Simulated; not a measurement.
## The (331) surface of germanium, Cl on every dangling bond (bottom of the slab: built like the top, H on every dangling bond, free)

The numbers are results of HSE06, at the PBE geometry (plane waves to 420 eV, PAW), not measurements.

Model: 40-atom slab, 11.9 Å thick at the start with caps and adatoms (thin: gaps and levels are the slab's own), 2x2x1 mesh, Fermi-Dirac 0.025 eV, dipole correction, single point; on the structure that PBE left under its start's symmetry; no spin, no spin-orbit, no U. It is one candidate, not shown to be the stable structure of the face.

```yaml
gap_of_the_slab_on_its_k_mesh: 1.27 eV
highest_filled_level_below_the_top_vacuum_level: 6.62 eV
cost: about 10 core-hours (a rough figure)
```
